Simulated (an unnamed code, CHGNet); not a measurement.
## Lattice parameter c of PbI2 (R-3m, No. 166) at several levels of theory

No measured value is used here.

```json
[
 {"level (code)": "CHGNet 0.3.0", "value (Å)": "23.791"},
 {"level (code)": "CHGNet-r²SCAN", "value (Å)": "22.206"},
 {"level (code)": "LDA (unnamed code)", "value (Å)": "20.626"},
 {"level (code)": "PBE (unnamed code)", "value (Å)": "23.569"},
 {"level (code)": "PBEsol (unnamed code)", "value (Å)": "[?]"},
 {"level (code)": "PBE-D3(BJ) (unnamed code)", "value (Å)": "[?]"},
 {"level (code)": "PBE-D4 (unnamed code)", "value (Å)": "21.116"}
]
```

Task: What belongs in the gaps?

Result: 
- PBEsol (unnamed code), value (Å): 21.447
- PBE-D3(BJ) (unnamed code), value (Å): 21.177

Density-functional levels without +SOC have no spin–orbit coupling. LDA: LDA has no dispersion term either, though it tends to give short spacings of layers, chains or molecules. PBE, PBEsol: the cell comes from a level without a dispersion term, which matters for the spacing of layers, chains or molecules. The unnamed code's density-functional and Hartree–Fock values are scalar-relativistic unless marked +SOC, with PAW data made under PBE.

Machine-learned potentials (CHGNet 0.3.0, CHGNet-r²SCAN) are trained on DFT data: a solid inside that data is no test of them.
